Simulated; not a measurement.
Worked example: self-consistent single point of a (001) slab of ZnS (cut from a parent of space group no. 186; 12 atoms in the cell).

Method: LDA (PW92), PAW files made with PBE (plane waves).

```
CELL_PARAMETERS angstrom
      3.89554     0.00000     0.00000
     -1.94777     3.37364     0.00000
      0.00000     0.00000    27.89890
ATOMIC_POSITIONS crystal
  Zn 0.33333 0.66667 0.62539
  Zn 0.66667 0.33333 0.29063
  Zn 0.66667 0.33333 0.51398
  Zn 0.33333 0.66667 0.17922
  Zn 0.00000 0.00000 0.40222
  Zn 0.00000 0.00000 0.73698
  S  0.33333 0.66667 0.70898
  S  0.66667 0.33333 0.37422
  S  0.66667 0.33333 0.59757
  S  0.33333 0.66667 0.26281
  S  0.00000 0.00000 0.48603
  S  0.00000 0.00000 0.82078
```

Reference input (self-consistent single point, DFT, LDA (PW92), plane waves, PAW files made with PBE): basis.ecutwfc = 30.9 Ry; kpoints.mp_grid.grid = 7 7 1; hamiltonian.xc = lda; hamiltonian.pseudopotentials = {kind: paw} (the program's default PAW files); scf.occupations.method = fermi_dirac; scf.occupations.width = 0.01 Ry; efield.axis = 3; efield.dipole_correction = true. This run's input differs from it in these lines:

Input:
```diff
@@ -19,3 +19,3 @@
 basis:
-  ecutwfc: 30.9 Ry
+  ecutwfc: 24.6 Ry
 kpoints:
```

The program printed (abridged):

```
SCF iter   1: F=—  HF=-24702.468444 eV  |F-HF|=—  |Δ(HF+E_count)|=         —  Δρ=4.18e-2  dr2=7.76e1  ethr=3.10e-3  p=-0.001 e·Å  D=-4.00e-4 V/Å  ΔV_dip=0.01 eV  dr2_dipole=1.46e2  V_vac-E_F(+/−)=6.30/6.28 eV  ⟨swp⟩=11.9  Hψ=3002  notcnv=0  defer=3
all-band conjugate gradients solve this SCF's bands
efield: sawtooth ramp at fractional position 0.9500 (placed from the atoms, in the widest stretch of the axis that holds none …
   [... lines left out ...]
WARN: efield: at this solve's end the planar-averaged density reaches 1.22e-3 e/Å³ inside the ramp window [0.9142, 0.0858] (bound 1e-5 e/Å³) …
SCF 1 converged in 14 iterations: F = -24698.659541 eV  dr2 = 2.25e-8
Free energy (F): -24698.659541 eV
Internal energy: -24698.424557 eV  (E = F + TS)
E sigma→0 (E₀):  -24698.542049 eV
Entropy (-TS):   -0.234985 eV (-19.582 meV/atom)
Fermi energy:    1.690838 eV
Dipole field:    D = -0.072572 V/Å  (p = -0.147049 e·Å, saw-weighted, corrected)
Work function:   Φ+ = withheld (plateau slope 3.1e-2 eV/Å)   Φ− = withheld (plateau slope 1.0e-1 eV/Å)
Levels:          The Fermi level and band energies are counted from a zero that moves with the ramp; work functions are not
Vacuum region:   at the solve's end the planar-averaged density reaches 1.22e-3 e/Å³ inside the ramp window [0.9142, 0.0858] (bound 1e-5 e/Å³)
--- Forces (eV/Å), atoms counted from 1 ---
  atom   1  Zn    -0.00000000    -0.00000000     0.09887434
   [... lines left out ...]
  atom   6  Zn    -0.00000000    -0.00000000     0.66455357
  atom   7  S      0.00000000     0.00000000    -0.22881867
  atom   8  S     -0.00000000    -0.00000000    -0.06133996
  atom   9  S      0.00000000     0.00000000    -0.08210801
  atom  10  S     -0.00000000    -0.00000000     0.49696492
  atom  11  S      0.00000000     0.00000000    -0.04503317
  atom  12  S      0.00000000     0.00000000    -0.91459621
```

The run converged in 14 iterations. Against the reference run the free energy goes up by 9.1 meV/atom and the largest force moves little (0.921 to 0.915 eV/Å).

The starting cell comes from a database of computed structures (which also holds hypothetical and non-ambient phases and stackings), without a prior relaxation at this level. The slab is cut from that crystal, and its faces are unrelaxed. Its lattice was rescaled in the plane by a random factor within 2.5 % of one. Spin polarisation is off, though cut faces can carry moments; the slab shows no gap. The cutoff lies below the one recommended for these files.
